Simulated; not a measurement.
```yaml
crystal:
  lattice:
    - [4.20634, 0.00000, 0.00000]
    - [0.00000, 4.20634, 0.00000]
    - [0.00000, 0.00000, 36.94491]
  atoms:
    - { symbol: Ba, position: [0.00000, 0.00000, 0.00099] }
    - { symbol: O, position: [0.50000, 0.50000, 0.00075] }
    - { symbol: Ti, position: [0.50000, 0.50000, 0.05289] }
    - { symbol: O, position: [0.50000, 0.00000, 0.05288] }
    - { symbol: O, position: [0.00000, 0.50000, 0.05288] }
    - { symbol: Ba, position: [0.00000, 0.00000, 0.10621] }
    - { symbol: O, position: [0.50000, 0.50000, 0.10607] }
    - { symbol: Ti, position: [0.50000, 0.50000, 0.15886] }
    - { symbol: O, position: [0.50000, 0.00000, 0.15886] }
    - { symbol: O, position: [0.00000, 0.50000, 0.15886] }
    - { symbol: Ba, position: [0.00000, 0.00000, 0.21151] }
    - { symbol: O, position: [0.50000, 0.50000, 0.21165] }
    - { symbol: Ti, position: [0.50000, 0.50000, 0.26483] }
    - { symbol: O, position: [0.50000, 0.00000, 0.26484] }
    - { symbol: O, position: [0.00000, 0.50000, 0.26484] }
    - { symbol: Ba, position: [0.00000, 0.00000, 0.31673] }
    - { symbol: O, position: [0.50000, 0.50000, 0.31698] }
    - { symbol: Hf, position: [0.50000, 0.50000, 0.37455] }
    - { symbol: O, position: [0.50000, 0.00000, 0.37453] }
    - { symbol: O, position: [0.00000, 0.50000, 0.37453] }
    - { symbol: Ba, position: [0.00000, 0.00000, 0.43100] }
    - { symbol: O, position: [0.50000, 0.50000, 0.43116] }
    - { symbol: Hf, position: [0.50000, 0.50000, 0.48817] }
    - { symbol: O, position: [0.50000, 0.00000, 0.48813] }
    - { symbol: O, position: [0.00000, 0.50000, 0.48813] }
    - { symbol: Ba, position: [0.00000, 0.00000, 0.54498] }
    - { symbol: O, position: [0.50000, 0.50000, 0.54501] }
    - { symbol: Hf, position: [0.50000, 0.50000, 0.60195] }
    - { symbol: O, position: [0.50000, 0.00000, 0.60194] }
    - { symbol: O, position: [0.00000, 0.50000, 0.60194] }
    - { symbol: Ba, position: [0.00000, 0.00000, 0.65886] }
    - { symbol: O, position: [0.50000, 0.50000, 0.65886] }
    - { symbol: Hf, position: [0.50000, 0.50000, 0.71577] }
    - { symbol: O, position: [0.50000, 0.00000, 0.71578] }
    - { symbol: O, position: [0.00000, 0.50000, 0.71578] }
    - { symbol: Ba, position: [0.00000, 0.00000, 0.77274] }
    - { symbol: O, position: [0.50000, 0.50000, 0.77271] }
    - { symbol: Hf, position: [0.50000, 0.50000, 0.82956] }
    - { symbol: O, position: [0.50000, 0.00000, 0.82959] }
    - { symbol: O, position: [0.00000, 0.50000, 0.82959] }
    - { symbol: Ba, position: [0.00000, 0.00000, 0.88672] }
    - { symbol: O, position: [0.50000, 0.50000, 0.88656] }
    - { symbol: Hf, position: [0.50000, 0.50000, 0.94317] }
    - { symbol: O, position: [0.50000, 0.00000, 0.94319] }
    - { symbol: O, position: [0.00000, 0.50000, 0.94319] }
```

Computed with PBE (plane waves to 420 eV, PAW). No spin–orbit coupling; the runs are not spin-polarised; PBE gaps are too small against experiment. Its k-point mesh 6×6×1, Fermi–Dirac width 0.01 eV.

This cell holds two materials in layers. Name them, and give its gap.

A (001) superlattice of 3 unit cells of BaTiO3 and 6 of BaHfO3 (both in the cubic perovskite type), in-plane lattice that of BaHfO3; the cell holds Ba9O27Ti3Hf6 (BaTiO3 held in this type, which need not be the stable form; untilted and non-polar, as the cell's symmetry holds it, where a distortion can lie lower).
strain of bulk BaTiO3 held on this lattice, in plane and along the normal: +4.65 %, then -2.90 %
PBE gap of the superlattice over the mesh and listed points off it: 1.65 eV
